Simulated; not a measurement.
A periodic model of amorphous Al28O43Ag2:

```
CELL_PARAMETERS angstrom
      9.54859    -0.35489    -0.06023
     -0.35489     8.78321    -0.00199
     -0.06023    -0.00199     9.76245
ATOMIC_POSITIONS crystal
  Al 0.97349 0.70430 0.95895
  Al 0.76439 0.88067 0.71741
  Al 0.13013 0.45175 0.57882
  Al 0.37853 0.35145 0.40671
  Al 0.72271 0.76323 0.18822
  Al 0.54469 0.17436 0.14167
  Al 0.96906 0.41293 0.88082
  Al 0.46244 0.48169 0.10997
  Al 0.01451 0.06949 0.94030
  Al 0.22175 0.70723 0.40627
  Al 0.40220 0.83397 0.15180
  Al 0.87032 0.66234 0.49020
  Al 0.39131 0.36243 0.80612
  Al 0.57674 0.16412 0.61992
  Al 0.53234 0.84849 0.44897
  Al 0.08862 0.82131 0.64870
  Al 0.60103 0.52261 0.60800
  Al 0.56327 0.92496 0.91078
  Al 0.03755 0.88684 0.23060
  Al 0.24936 0.17310 0.07894
  Al 0.08274 0.21996 0.34110
  Al 0.77456 0.07756 0.35282
  Al 0.28942 0.04444 0.79375
  Al 0.67084 0.58632 0.90382
  Al 0.16861 0.52811 0.14583
  Al 0.85266 0.31945 0.59327
  Al 0.27582 0.00316 0.49749
  Al 0.75601 0.15880 0.86377
  O  0.99897 0.37807 0.70856
  O  0.39978 0.77970 0.32805
  O  0.10551 0.01277 0.09577
  O  0.06739 0.80851 0.83345
  O  0.27758 0.79623 0.57130
  O  0.57572 0.84497 0.09008
  O  0.59946 0.71799 0.56489
  O  0.72169 0.28599 0.73299
  O  0.00343 0.33299 0.46295
  O  0.26639 0.45045 0.70901
  O  0.84803 0.55985 0.88623
  O  0.05511 0.63778 0.53569
  O  0.26209 0.50085 0.42825
  O  0.67633 0.77595 0.85396
  O  0.67963 0.89653 0.33449
  O  0.54654 0.49693 0.78788
  O  0.89098 0.82925 0.59849
  O  0.11283 0.68109 0.24142
  O  0.17022 0.01971 0.65272
  O  0.61534 0.11930 0.97870
  O  0.18697 0.15845 0.90006
  O  0.81519 0.65891 0.31786
  O  0.95267 0.06170 0.30798
  O  0.42177 0.18307 0.73806
  O  0.25157 0.19135 0.41953
  O  0.89390 0.80609 0.09778
  O  0.91245 0.24152 0.96285
  O  0.87276 0.00791 0.83061
  O  0.39236 0.33481 0.99386
  O  0.63410 0.56434 0.08113
  O  0.07750 0.53893 0.98966
  O  0.74972 0.15691 0.51512
  O  0.62766 0.00636 0.73603
  O  0.15998 0.31944 0.18385
  O  0.37667 0.90611 0.89282
  O  0.34154 0.62344 0.10654
  O  0.46604 0.34573 0.24350
  O  0.38354 0.05130 0.14850
  O  0.15354 0.90463 0.37809
  O  0.47040 0.02780 0.50162
  O  0.77909 0.50174 0.56310
  O  0.51477 0.35612 0.53188
  O  0.70155 0.19410 0.23219
  Ag 0.78992 0.42049 0.26386
  Ag 0.31992 0.68151 0.79333
```

Methods: PBE, scalar-relativistic without spin-orbit coupling; r2SCAN, scalar-relativistic without spin-orbit coupling; HSE06, scalar-relativistic without spin-orbit coupling. Neutral PBE cell, which sets geometry, pressure and energy: sampling: a 2×2×2 Γ-centred mesh; Fermi-Dirac width 0.02 eV; no spin polarisation. Exact exchange is cut at the faces of this 9 Å cell, which leaves hybrid gaps a finite-size error.

The cell was made by melting and quenching with the CHGNet potential and then relaxed with DFT. O atoms were pushed apart under 1.9 Å during the dynamics, to hinder bonds among them. The hot cell started wider than the set density and was brought back towards it in steps. It is the lowest in DFT energy of 2 quenches. It is a model cell: composition and starting density were chosen by hand, and all elements were melted together. No dispersion term was used. Its density started from a set value of 3.39 and ended at 3.37 g/cm³. The quench (nominally 410 K/ps over its main leg) was far faster than any real one, so the model tends to hold more defects than a real film. A cell of this size samples the disorder only roughly. Volume and shape were free in the relaxation.

Give the pressure, the energy against reference phases and the spacing of the highest filled and lowest empty levels.


Pressure on a 2×2×2 Γ-centred mesh: 0.04 GPa
Largest force and stress component on that mesh (the relaxation ran on the zone centre alone): 0.05 eV/Å and 0.1 GPa
Energy relative to corundum + Ag2O (Pn-3m) (lowest mix at this level among the phases computed, not always the ambient ones): 15.8 kJ/mol of atoms
Level gap on a 2×2×2 Γ-centred mesh (PBE): 2.07 eV
Level gap at the zone centre (PBE): 2.12 eV
Level gap at the zone centre (r2SCAN): 2.60 eV
Level gap at the zone centre (HSE06): 3.69 eV
Distance between the nearest levels spread over more than a fifth of the atoms or a third of the atoms of their main element (six at least) (PBE, zone centre): 2.89 eV

At PBE and the zone centre, how localised are the states just below and above the Fermi level (participation number: the atoms over which a state spreads)?

The highest filled state is spread over 3.3 atoms' worth, largest on Ag73, with weights by element (charge in smoothed Voronoi cells) Ag 0.51, O 0.45, Al 0.04. The lowest empty state is spread over 48.8 atoms' worth, largest on Ag72, with weights by element (charge in smoothed Voronoi cells) O 0.54, Al 0.35, Ag 0.11.

At PBE the levels at the filled edge of the gap are localised (band-tail or defect states), and the nearest spread-out levels lie 2.9 eV apart at the zone centre.

Bonds are counted up to Al-Al 2.66 Å, Al-O 2.28 Å, Al-Ag 2.93 Å, O-O 1.58 Å, O-Ag 2.53 Å, Ag-Ag 3.19 Å. Two cations that share two anions don't count as bonded, nor two that share one unless they lie closer than Al-Al 2.59 Å, Al-Ag 2.85 Å, Ag-Ag 3.10 Å.

Added carriers, by PBE, scalar-relativistic without spin-orbit coupling on the zone centre alone. Charged cells keep the cell fixed and stand in a uniform background, with no image correction, at a width of 0.01 eV; where the count is odd the moment is locked at 1 μB, unless the neutral cell bore moments. Each starts from the undistorted neutral geometry alone. PBE's self-interaction favours spread-out carriers, so it can miss traps that a hybrid finds.

What happens at PBE when the cell takes an extra electron and the atoms relax?

Relaxation lowers the charged cell by 0.08 eV. The largest moves are Ag72 0.50 Å, O50 0.07 Å, Al9 0.05 Å, O71 0.05 Å. The level that holds the added charge spreads over 31.4 atoms' worth, most on Ag72 (weight 0.13): a carrier spread over the cell. No bond crosses its cut-off with a change of over 0.15 Å (metal-metal contacts aside). Made neutral again at that geometry, the cell lies +0.16 eV from the neutral start.

What happens at PBE when the cell takes a hole and the atoms relax?

Relaxation lowers the charged cell by 0.33 eV. The largest moves are Ag73 0.19 Å, O63 0.15 Å, O38 0.12 Å, O33 0.11 Å. The level that was emptied spreads over 4.6 atoms' worth, most on Ag73 (weight 0.38): a localised (trapped) carrier, which neighbours of that atom can share. No bond crosses its cut-off with a change of over 0.15 Å (metal-metal contacts aside). Made neutral again at that geometry, the cell lies +0.55 eV from the neutral start.
